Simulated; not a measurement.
A set of related cells and their Bader charge of H.

Cell A: a slab of Al (fcc, Fm-3m) cut along (111), 37 atoms, hexagonal cell of 8.57 Å (63.6 Å²), symmetry P3m1 within 0.02 Å, 7.9 Å thick under 16 Å of vacuum, in-plane vectors held at the crystal's; planes from bottom to top: Al9 × 4 | H; added, foreign or displaced atoms, above the top plane: H bound to 3 Al at 1.93 Å; spin state with PBE: run without spin, k-point mesh 5×5×1.
```
Al36H
1.0
    8.57134     0.00000     0.00000
    4.28567     7.42300     0.00000
    0.00000     0.00000    23.94626
Al H
36 1
Direct
  0.99928   0.99928   0.33479
  0.33477   0.99928   0.33479
  0.66633   0.00067   0.33438
  0.99928   0.33477   0.33479
  0.33401   0.33401   0.33349
  0.66531   0.33401   0.33349
  0.00067   0.66633   0.33438
  0.33401   0.66531   0.33349
  0.66633   0.66633   0.33438
  0.11111   0.11111   0.43264
  0.44540   0.11211   0.43223
  0.77583   0.11211   0.43223
  0.11211   0.44540   0.43223
  0.44444   0.44444   0.43294
  0.77583   0.44540   0.43223
  0.11211   0.77583   0.43223
  0.44540   0.77583   0.43223
  0.77778   0.77778   0.43271
  0.88862   0.22236   0.52742
  0.22236   0.22236   0.52742
  0.55443   0.22448   0.52948
  0.88901   0.55531   0.52836
  0.22448   0.55443   0.52948
  0.55443   0.55443   0.52948
  0.88901   0.88901   0.52836
  0.22236   0.88862   0.52742
  0.55531   0.88901   0.52836
  0.00057   0.00057   0.62569
  0.33220   0.00057   0.62569
  0.66615   0.00103   0.62573
  0.00057   0.33220   0.62569
  0.32959   0.32959   0.62648
  0.67414   0.32959   0.62648
  0.00103   0.66615   0.62573
  0.32959   0.67414   0.62648
  0.66615   0.66615   0.62573
  0.44444   0.44444   0.66436
```

Cell B: a slab of Al (fcc, Fm-3m) cut along (111), 37 atoms, hexagonal cell of 8.57 Å (63.6 Å²), symmetry P3m1 within 0.02 Å, 7.1 Å thick under 16 Å of vacuum, in-plane vectors held at the crystal's; planes from bottom to top: Al9 × 3 | H | Al9; added, foreign or displaced atoms, within the planes: H bound to 3 Al at 1.96 Å; spin state with PBE: run without spin, k-point mesh 5×5×1.
```
CELL_PARAMETERS angstrom
      8.57134     0.00000     0.00000
      4.28567     7.42300     0.00000
      0.00000     0.00000    22.99847
ATOMIC_POSITIONS crystal
  Al 0.99986 0.99986 0.34746
  Al 0.33386 0.99985 0.34750
  Al 0.66640 0.00092 0.34692
  Al 0.99985 0.33386 0.34750
  Al 0.33365 0.33365 0.34609
  Al 0.66642 0.33362 0.34600
  Al 0.00092 0.66640 0.34692
  Al 0.33362 0.66642 0.34600
  Al 0.66637 0.66637 0.34686
  Al 0.11121 0.11121 0.45035
  Al 0.44481 0.11251 0.44909
  Al 0.77645 0.11252 0.44908
  Al 0.11251 0.44481 0.44909
  Al 0.44462 0.44462 0.44954
  Al 0.77636 0.44479 0.44907
  Al 0.11252 0.77645 0.44908
  Al 0.44479 0.77636 0.44907
  Al 0.77790 0.77790 0.44919
  Al 0.88540 0.22417 0.54984
  Al 0.22412 0.22412 0.54978
  Al 0.55571 0.22247 0.54955
  Al 0.88896 0.55568 0.54914
  Al 0.22247 0.55571 0.54955
  Al 0.55563 0.55563 0.54961
  Al 0.88904 0.88904 0.54916
  Al 0.22417 0.88540 0.54984
  Al 0.55568 0.88896 0.54914
  Al 0.00057 0.00057 0.65091
  Al 0.33271 0.00059 0.65086
  Al 0.66582 0.00224 0.65125
  Al 0.00059 0.33271 0.65086
  Al 0.33069 0.33069 0.65662
  Al 0.67268 0.33068 0.65688
  Al 0.00224 0.66582 0.65125
  Al 0.33068 0.67268 0.65688
  Al 0.66587 0.66587 0.65131
  H  0.44484 0.44484 0.61417
```

Plane-wave PAW calculations with the program, its PAW set soft_1, cutoff 420 eV. The structures are at rest with PBE, within the held lattices. Neutral cells; Fermi-Dirac smearing of at most 0.10 eV in the solids, energies taken to zero width. Cell A is relaxed from a start prepared with the learned potential CHGNet, cell B from one without such preparation, both on a coarser mesh till forces fall under 0.03 eV/Å, which some starts already meet. No structure search was made; lower ones may exist. No correction for cell size. A dispersion term ran beside these levels; it doesn't touch the electrons. Electrons of density maxima off the nuclei are shared among the atoms. Mean over the atoms, with the range where they differ; positive means electrons lost.

Question: Give the Bader charge of H (e) at the level PBE, cell by cell.

Answer: 
| system | PBE |
|---|---|
| A | -0.93 |
| B | -1.22 |

With PBE the value of A exceeds that of B by 0.29 e. A charge below -1 is more than a filled 1s shell can hold: in a metal, the Bader volume of H also takes in conduction electrons around it.
